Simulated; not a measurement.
Start of a relaxation of theta TaN (0 0 1) on silicon (1 1 1) (film strained to the substrate, faces as cut), prepared with a machine-learned potential:

```
CELL_PARAMETERS angstrom
      7.73575     0.00000    -0.02281
      3.86787     6.69935    -0.03263
     -2.33636    -0.08595    26.19673
ATOMIC_POSITIONS crystal
  Si 0.56276 0.94161 0.05420
  Si 0.10241 0.95443 0.08015
  Si 0.63623 0.41766 0.05424
  Si 0.08991 0.49136 0.05506
  Si 0.99580 0.24837 0.03881
  Si 0.42571 0.28225 0.04070
  Si 0.89084 0.85535 0.03931
  Si 0.38513 0.74895 0.03912
  Si 0.31180 0.61593 0.18791
  Si 0.80259 0.62401 0.18488
  Si 0.30523 0.13146 0.18796
  Si 0.79460 0.12575 0.18722
  Si 0.62063 0.95329 0.15302
  Si 0.13082 0.95730 0.16757
  Si 0.63415 0.45155 0.15306
  Si 0.12461 0.46449 0.15374
  Si 0.00499 0.29560 0.30748
  Si 0.50956 0.29482 0.30955
  Si 0.00493 0.79683 0.30741
  Si 0.50865 0.79570 0.30910
  Si 0.33359 0.62593 0.27871
  Si 0.82981 0.62829 0.27672
  Si 0.33263 0.12945 0.27872
  Si 0.82835 0.12874 0.27751
  Si 0.70723 0.97145 0.43464
  Si 0.21154 0.96193 0.42873
  Si 0.71757 0.47067 0.43352
  Si 0.20898 0.46677 0.42101
  Si 0.03250 0.29645 0.39807
  Si 0.54421 0.29771 0.40008
  Si 0.02696 0.80526 0.39779
  Si 0.53823 0.79979 0.40063
  Si 0.43478 0.59889 0.54664
  Si 0.94616 0.68455 0.54597
  Si 0.33532 0.17527 0.54904
  Si 0.91906 0.14794 0.54755
  Si 0.69756 0.02331 0.54101
  Si 0.24325 0.93924 0.52106
  Si 0.77460 0.48893 0.53430
  Si 0.23995 0.47195 0.50890
  Ta 0.54574 0.07899 0.63160
  Ta 0.10848 0.22571 0.62427
  Ta 0.39039 0.80289 0.62705
  Ta 0.96562 0.93226 0.62473
  Ta 0.25447 0.50765 0.62102
  Ta 0.82148 0.64943 0.62737
  Ta 0.68202 0.36538 0.62298
  N  0.36129 0.03859 0.68361
  N  0.93644 0.17555 0.68089
  N  0.22361 0.74437 0.68057
  N  0.79975 0.88697 0.68399
  N  0.08013 0.46299 0.68049
  N  0.64700 0.60297 0.68183
  N  0.50661 0.32420 0.68084
  Ta 0.57258 0.08441 0.73971
  Ta 0.14097 0.22836 0.73756
  Ta 0.42869 0.79702 0.73826
  Ta 0.00369 0.93966 0.73776
  Ta 0.28602 0.51098 0.73659
  Ta 0.85870 0.65180 0.73833
  Ta 0.71504 0.36679 0.73682
  N  0.39718 0.03867 0.79408
  N  0.97005 0.17912 0.79356
  N  0.25506 0.75056 0.79359
  N  0.82859 0.89409 0.79405
  N  0.11422 0.46527 0.79364
  N  0.68385 0.60742 0.79341
  N  0.53985 0.32373 0.79370
  Ta 0.60722 0.08454 0.85036
  Ta 0.17562 0.22978 0.85003
  Ta 0.46053 0.80220 0.84882
  Ta 0.03475 0.94347 0.85067
  Ta 0.32021 0.51617 0.84979
  Ta 0.89324 0.65786 0.84889
  Ta 0.74831 0.36991 0.84845
  N  0.43007 0.04464 0.90576
  N  0.00319 0.18050 0.90639
  N  0.28660 0.75792 0.90644
  N  0.86438 0.89656 0.90667
  N  0.15042 0.46676 0.90567
  N  0.71734 0.61179 0.90320
  N  0.57169 0.32417 0.90543
  Ta 0.63944 0.08720 0.96351
  Ta 0.20912 0.23540 0.96345
  Ta 0.49822 0.80734 0.95894
  Ta 0.06927 0.94735 0.96732
  Ta 0.35625 0.51807 0.96334
  Ta 0.92778 0.65424 0.95926
  Ta 0.77395 0.37734 0.95842
```

Method: PBE (plane waves to 420 eV, PAW). Scalar-relativistic, without spin–orbit coupling; the runs are not spin-polarised. Its k-point mesh 4×4×1, Fermi–Dirac width 0.05 eV.

Held fixed: cell quantities a, b, gamma; free forces relaxed under 0.04 eV/Å.

Problem. What does it relax into, and how much energy is released?

Solution. The energy falls by 1.784 eV, and the end has space group P1.

```
CELL_PARAMETERS angstrom
      7.73554    -0.00010    -0.06097
      3.86782     6.69933    -0.04318
     -2.46604    -0.05313    26.02313
ATOMIC_POSITIONS crystal
  Si 0.58759 0.93756 0.05464
  Si 0.11235 0.95361 0.09317
  Si 0.62227 0.44036 0.05426
  Si 0.08750 0.47678 0.05509
  Si 0.99826 0.22727 0.04322
  Si 0.43037 0.28400 0.04761
  Si 0.91720 0.85630 0.04344
  Si 0.36694 0.77419 0.04267
  Si 0.32070 0.60631 0.18712
  Si 0.80838 0.61914 0.18139
  Si 0.31571 0.13330 0.18730
  Si 0.78974 0.12713 0.18356
  Si 0.62573 0.94781 0.14855
  Si 0.13991 0.95621 0.18008
  Si 0.63499 0.45324 0.14813
  Si 0.12700 0.46156 0.14945
  Si 0.01054 0.28599 0.30404
  Si 0.52256 0.29157 0.31327
  Si 0.00718 0.79141 0.30310
  Si 0.52568 0.78743 0.30602
  Si 0.34566 0.61690 0.27931
  Si 0.84012 0.61715 0.27235
  Si 0.34524 0.12889 0.27951
  Si 0.82546 0.12598 0.27442
  Si 0.71508 0.97201 0.43824
  Si 0.23065 0.94032 0.41627
  Si 0.73442 0.46136 0.43815
  Si 0.21158 0.46228 0.41715
  Si 0.03922 0.28605 0.39578
  Si 0.55425 0.29743 0.40394
  Si 0.02465 0.80084 0.39449
  Si 0.56573 0.78459 0.39824
  Si 0.43290 0.56773 0.54344
  Si 0.94181 0.68578 0.54461
  Si 0.31726 0.14806 0.54379
  Si 0.98885 0.09364 0.54213
  Si 0.70339 0.03643 0.53496
  Si 0.28361 0.88888 0.50377
  Si 0.79119 0.45520 0.53657
  Si 0.22164 0.45351 0.50498
  Ta 0.53245 0.08749 0.62801
  Ta 0.09629 0.22965 0.62684
  Ta 0.37852 0.80930 0.62621
  Ta 0.94840 0.94481 0.62573
  Ta 0.24406 0.51543 0.62473
  Ta 0.81442 0.65522 0.62807
  Ta 0.66631 0.38198 0.62632
  N  0.35394 0.04426 0.68363
  N  0.92606 0.18285 0.68302
  N  0.21179 0.75505 0.68219
  N  0.78469 0.89602 0.68428
  N  0.06927 0.47157 0.68335
  N  0.63591 0.61405 0.68314
  N  0.49814 0.32866 0.68329
  Ta 0.56350 0.09071 0.73907
  Ta 0.13495 0.23367 0.73872
  Ta 0.41964 0.80532 0.73830
  Ta 0.99241 0.94698 0.73855
  Ta 0.27780 0.51914 0.73821
  Ta 0.84924 0.66149 0.73890
  Ta 0.70648 0.37556 0.73850
  N  0.39161 0.04412 0.79471
  N  0.96367 0.18601 0.79465
  N  0.24862 0.75791 0.79457
  N  0.82078 0.90098 0.79483
  N  0.10693 0.47181 0.79469
  N  0.67704 0.61521 0.79428
  N  0.53434 0.32957 0.79464
  Ta 0.60154 0.09178 0.85090
  Ta 0.17237 0.23518 0.85084
  Ta 0.45787 0.80664 0.85006
  Ta 0.03006 0.94921 0.85105
  Ta 0.31575 0.52091 0.85076
  Ta 0.88708 0.66349 0.85019
  Ta 0.74393 0.37758 0.85005
  N  0.42816 0.04729 0.90647
  N  0.00035 0.18850 0.90608
  N  0.28676 0.75990 0.90611
  N  0.85848 0.90186 0.90617
  N  0.14586 0.47347 0.90646
  N  0.71455 0.61678 0.90415
  N  0.57182 0.32965 0.90643
  Ta 0.63889 0.08756 0.96387
  Ta 0.20453 0.24359 0.96383
  Ta 0.50165 0.80902 0.96110
  Ta 0.06789 0.95129 0.96405
  Ta 0.36068 0.52177 0.96384
  Ta 0.92545 0.65846 0.96121
  Ta 0.77450 0.38539 0.96099
```
